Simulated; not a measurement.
## Formation energies alloys and ordered compounds: r2SCAN from PBE

Each is the energy of the compound less that of its elements in their usual solids (graphite, black P, α-B, solid Br, I and Hg) or diatomic gases, per atom. Values in eV/atom. Rows that turn metallic or change their spin order or moment between the two levels are left out.

All numbers come from an electronic-structure code, plane waves with PAW, the program's default PAW set, cutoff 420 eV, 500 eV for r2SCAN. The structures are at rest with PBE; other levels are single points on them. Neutral cells; Fermi-Dirac smearing of at most 0.10 eV in the solids, energies taken to zero width. The lattices are those relaxed with PBE, so at other levels the solids can be strained, which adds to the spread. A dispersion term (D3(BJ), or D4 for r2SCAN) was computed beside these levels and is taken off wherever the name lacks it. No zero-point or thermal terms. The runs are scalar-relativistic, without spin-orbit coupling. † marks rows with a model cell or a structure that isn't matched here to a measured phase.
- A relaxation starts from a structure prepared with the learned potential CHGNet (row 6).
- A relaxation runs on a coarser mesh than the energies (row 6).

| system | spin state with PBE | PBE | r2SCAN |
|---|---|---|---|
| 1. ZrTa (CsCl type) † | solids without spin | 0.20 | 0.24 |
| 2. Sr3Bi2 (P-3m1) † | solids without spin | -0.89 | -1.10 |
| 3. AgW (P4/mmm) † | solids without spin | 0.69 | ? |
| 4. LiBe (Fd-3m) † | solids without spin | 0.22 | 0.24 |
| 5. IrOs3 (Cu3Au type) † | solids without spin | 0.08 | 0.09 |
| 6. Al24ReW (Pm-3) † | solids without spin | -0.10 | -0.11 |
| 7. AgW (CsCl type) † | solids without spin | 1.18 | 1.29 |
| 8. KAl13 (Pm-3) † | solids without spin | 0.24 | 0.23 |

Use a least-squares line through the complete rows, the r2SCAN value on the PBE value, to estimate the missing value.

With x = the PBE value and y = the r2SCAN value, the seven complete rows give Σx = 0.93, Σy = 0.88, Σx² = 2.3469, Σxy = 2.6754. The slope is b = (nΣxy − ΣxΣy)/(nΣx² − (Σx)²) = 1.151 and the intercept a = (Σy − bΣx)/n = -0.027 eV/atom. The fitted rows themselves scatter about the line by 0.03 eV/atom (root mean square; median size 0.03), most for row 2 (-0.05). For row 3, x = 0.69 gives y = -0.027 + (1.151) × (0.69) = 0.77 eV/atom. The run itself gives 0.76 eV/atom, so the line misses by 0.01 eV/atom.
